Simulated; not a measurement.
Bader charge (e) of the atoms of the slab's upper half, from the top down, for a constructed model of the (111) surface of fcc Ag, a pseudomorphic layer of Sc in the host's stacking (bottom of the slab: a bare face, its two planes held).

These are PBE (plane waves to 420 eV, PAW) values and carry that method's errors.

Slab: 7 atoms, 14.8 Å thick at the start with caps and adatoms; k 15x15x1, smearing 0.1 eV, dipole-corrected; 2 atoms held, the rest relaxed; start symmetry kept, larger cells not searched; no spin, no spin-orbit, no U. In PBE it is, or lies within 0.01 eV a 1x1 cell of, the lowest of the 2 structures of its composition computed so far; subsurface sites and larger cells were not tried.

```json
[
 {"atom": "Sc7", "depth (Å)": "0.00", "Bader charge (e)": "0.40"},
 {"atom": "Ag6", "depth (Å)": "2.47", "Bader charge (e)": "-0.39"},
 {"atom": "Ag5", "depth (Å)": "4.91", "Bader charge (e)": "-0.02"},
 {"atom": "Ag4", "depth (Å)": "7.31", "Bader charge (e)": "0.00"}
]
```
